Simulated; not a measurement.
A zone-centre phonon calculation of Mn (P6_3/mmc, 2 atoms in the cell) with the program.

Computed with LDA (PW92), default PAW files made with PBE (plane waves).

```yaml
crystal:
  lattice:
    - [2.49607, 0.00000, 0.00000]
    - [-1.24803, 2.16166, 0.00000]
    - [0.00000, 0.00000, 4.04633]
  atoms:
    - { symbol: Mn, position: [0.66667, 0.33333, 0.75000] }
    - { symbol: Mn, position: [0.33333, 0.66667, 0.25000] }
```

Reference input (self-consistent single point, DFT, LDA (PW92), plane waves, default PAW files made with PBE): basis.ecutwfc = 420 eV; kpoints.mp_grid.grid = 15 15 8; hamiltonian.xc = lda; hamiltonian.pseudopotentials = {kind: paw} (the program's default PAW files); scf.occupations.method = gaussian; scf.occupations.width = 0.1 eV. This run's input differs from it in these lines:

Input:
```diff
@@ -11,3 +11,3 @@
 kpoints:
-  mp_grid: { grid: [15, 15, 8] }
+  mp_grid: { grid: [12, 12, 6] }
 hamiltonian:
@@ -17,6 +17,4 @@
   occupations: { method: gaussian, width: 0.1 }
-output:
-  forces: true
-  eigenvalues: true
-  stress: true
+phonons:
+  method: dfpt
```

The program printed (abridged):

```
SCF iter   1: F=—  HF=-7682.533652 eV  |F-HF|=—  |Δ(HF+E_count)|=         —  Δρ=1.09e-2  dr2=9.81e-3  ethr=1.77e-3  ⟨swp⟩=3.8  Hψ=11625  notcnv=0
all-band conjugate gradients solve this SCF's bands
preconditioner: auto → none
SCF iter   2: F=—  HF=-7682.531641 eV  |F-HF|=—  |Δ(HF+E_count)|=   2.01e-3  Δρ=4.26e-3  dr2=1.48e-3  ethr=3.27e-5  ⟨swp⟩=2.5  Hψ=7581  notcnv=0  defer=9
   [... lines left out ...]
SCF iter   5: F=—  HF=-7682.531387 eV  |F-HF|=—  |Δ(HF+E_count)|=   6.94e-6  Δρ=5.94e-5  dr2=3.86e-7  ethr=6.21e-9  ⟨swp⟩=2.1  Hψ=4635  notcnv=0  defer=9
SCF iter   6: F=—  HF=-7682.531387 eV  |F-HF|=—  |Δ(HF+E_count)|=   8.10e-8  Δρ=1.93e-5  dr2=3.07e-8  ethr=1.29e-9  ⟨swp⟩=2.0  Hψ=4365  notcnv=0  defer=9
SCF iter   7: F=—  HF=-7682.531387 eV  |F-HF|=—  |Δ(HF+E_count)|=   1.16e-8  Δρ=5.01e-7  dr2=2.55e-11  ethr=1.02e-10  ⟨swp⟩=2.2  Hψ=5490  notcnv=0  defer=9
SCF iter   8: F=-7682.531387 eV  HF=-7682.531387 eV  |F-HF|=1.82e-12  |Δ(HF+E_count)|=  2.73e-12  Δρ=5.96e-8  dr2=2.67e-13  ethr=1.00e-12  ⟨swp⟩=5.8  Hψ=14418  notcnv=0
SCF 1 converged in 8 iterations: F = -7682.531387 eV  dr2 = 2.67e-13
DFPT response loops at Γ: preconditioner auto → Kerker (q_TF=auto, 2.877 Å⁻¹) (partly filled bands, converged f_vac=0.000) …
Free energy (F): -7682.531387 eV
Internal energy: -7682.514591 eV  (E = F + TS)
E sigma→0 (E₀):  -7682.522989 eV
Entropy (-TS):   -0.016796 eV (-8.398 meV/atom)
Fermi energy:    19.420741 eV
--- Phonons (Γ-DFPT): 2 representative perturbations + reference, on 172 of 864 k-points (Σ response iterations 6) ---
  k mesh reduced under 4 symmetry operations, with k and −k counted as one. Each operation leaves every solved displacement unchanged or reverses it
  ASR residual: 1.624e-5 → 0.000e0 eV/Å²; symmetrization residual: 1.375e-12 eV/Å²
  ASR residual per site (eV/Å²): 1.62e-5 1.62e-5
  Γ frequencies (cm⁻¹): -67.90 0.00 0.00 0.00 116.47 116.47
  non-analytic LO–TO correction: not included (Born effective charges unavailable; polar crystals: no LO–TO splitting at Γ)
```

The run converged in 8 iterations. 

Summary of the result:
```
Item                                                                      Result
--------------------------------------------------------  ----------------------
Free energy E − TS (on the zero of these files)                    -7682.5314 eV
Fermi level (on the code's own zero)                                    19.42 eV
Zone-centre frequencies (cm⁻¹; negative means imaginary)  -68, 0, 0, 0, 116, 116
```

The starting cell comes from a database of computed structures (which also holds hypothetical and non-ambient phases and stackings), without a prior relaxation at this level. Its lattice was rescaled by up to half a per cent. Spin polarisation is off. This hcp cell is not manganese's stable phase (α-Mn), and at this level it is stretched: the reference input gives a pressure of about -23 GPa. The imaginary mode belongs to this stretched, non-magnetic cell on a 12 × 12 × 6 mesh. Its convergence with the mesh and smearing is not shown, so it does not settle whether relaxed hcp Mn is unstable.
